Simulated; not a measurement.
Take NbN in the rock salt structure (space group Fm-3m, No. 225; relaxed with 0.1 eV smearing) as the base.

```xyz
2
Lattice="0.0000 2.2059 2.2059 2.2059 0.0000 2.2059 2.2059 2.2059 0.0000" Properties=species:S:1:pos:R:3 pbc="T T T"
N      0.0000     0.0000     0.0000
Nb     2.2059     2.2059     2.2059
```

Cartesian axes are those of the cell as printed.

Calculations: r2SCAN (plane waves to 500 eV, PAW, without spin-orbit coupling).

One change was made to it. Results:

The band gap stays zero; the energy rises by 0.5 meV/atom.

Task: Name the change that was made. Under uniaxial strain the other cell strains are held at zero.
A) uniaxial strain ε_zz = +3.30 %
B) isotropic strain −3.01 %
C) uniaxial strain ε_zz = −0.47 %

Result: C, uniaxial strain ε_zz = −0.47 %. For comparison, the energy relative to the base in the other runs: isotropic strain −3.01 % gives +98 meV/atom; uniaxial strain ε_zz = +3.30 % gives +22 meV/atom.

Relaxations keep the symmetry of their start, so a distortion to a lower symmetry or another phase is not found.

The program is a quantum-chemistry and plane-wave code.
